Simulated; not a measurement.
## fluorite-type CoSi2 (0 0 1) on Si0.75Ge0.25, ordered (0 0 1), B on 1 of 2 substrate sites at each interface (film strained to the substrate, faces as cut)

A periodic stack without vacuum, fluorite-type CoSi2 (0 0 1) on Si0.75Ge0.25, ordered (0 0 1), B on 1 of 2 substrate sites at each interface (film strained to the substrate, faces as cut): substrate slab Ge4Si16B2, film Co8Si16, surface cells [[0, -1], [1, 0]] and [[0, -1], [2, 1]], film strained by +3.2 and +3.2 %, faces GeSi/GeSi and Si/Co as cut (like faces can put a slab off its formula).

The start was prepared with a machine-learned potential, and the result is one local minimum, with the in-plane cell held and forces under 0.04 eV/Å; the film can end far from its bulk form.

Calculation: PBE (plane waves to 420 eV, PAW). Scalar-relativistic, without spin–orbit coupling; the runs are not spin-polarised; PBE gaps are too small against experiment. Its k-point mesh 5×5×1, Fermi–Dirac width 0.05 eV.

The interface area is 30.6 Å², the period is 24.68 Å and the gaps between the outermost planes at the two interfaces comes out as 1.14 and 0.93 Å. The Si–Si contacts across the interfaces within 1.22 times the sum of covalent radii is 7, mean 2.53 Å, the B–Si contacts across the interfaces within 1.22 times the sum of covalent radii comes out as 5, mean 2.23 Å and the Co–Si contacts across the interfaces within 1.22 times the sum of covalent radii is 4, mean 2.32 Å. The B–Co contacts across the interfaces within 1.22 times the sum of covalent radii comes out as 2, mean 2.28 Å.

```
CELL_PARAMETERS angstrom
      5.53076     0.00292     0.14210
      0.00105     5.53109    -0.16279
     -2.11444    -0.80684    24.67289
ATOMIC_POSITIONS crystal
  Ge 0.21259 0.92040 0.12161
  Si 0.69867 0.43627 0.12152
  B  0.76533 0.99035 0.01502
  Si 0.04803 0.27413 0.01557
  Si 0.49136 0.12418 0.06663
  Si 0.89016 0.71054 0.06663
  Ge 0.26599 0.99041 0.34840
  Si 0.76299 0.49088 0.34375
  Si 0.97722 0.20864 0.17611
  Si 0.46478 0.68010 0.18002
  Ge 0.73714 0.96242 0.23180
  Si 0.23268 0.45754 0.23615
  Si 0.49930 0.22488 0.29003
  Si 0.99965 0.72544 0.29003
  B  0.32285 0.04916 0.56297
  Si 0.81978 0.54746 0.55177
  Si 0.02215 0.27152 0.40186
  Si 0.53696 0.74069 0.40236
  Ge 0.79484 0.02198 0.45780
  Si 0.29444 0.52092 0.45802
  Si 0.51920 0.25353 0.51235
  Si 0.09893 0.81956 0.51216
  Co 0.87835 0.60424 0.76859
  Co 0.37818 0.10395 0.76790
  Co 0.34994 0.57402 0.66001
  Co 0.84960 0.07424 0.66022
  Co 0.92709 0.64695 0.97746
  Co 0.42110 0.15369 0.97737
  Co 0.40871 0.63521 0.87524
  Co 0.90325 0.12978 0.87117
  Si 0.11334 0.83867 0.71765
  Si 0.61558 0.34125 0.71767
  Si 0.61552 0.83837 0.71527
  Si 0.11278 0.34108 0.71510
  Si 0.57987 0.81735 0.60908
  Si 0.08926 0.30605 0.60896
  Si 0.10350 0.82832 0.61507
  Si 0.57230 0.29576 0.61488
  Si 0.16132 0.89292 0.92553
  Si 0.66550 0.38851 0.92574
  Si 0.67530 0.90147 0.92806
  Si 0.16846 0.39456 0.92444
  Si 0.63929 0.86636 0.82121
  Si 0.14275 0.36840 0.82094
  Si 0.14518 0.86736 0.82171
  Si 0.64059 0.37050 0.82178
```
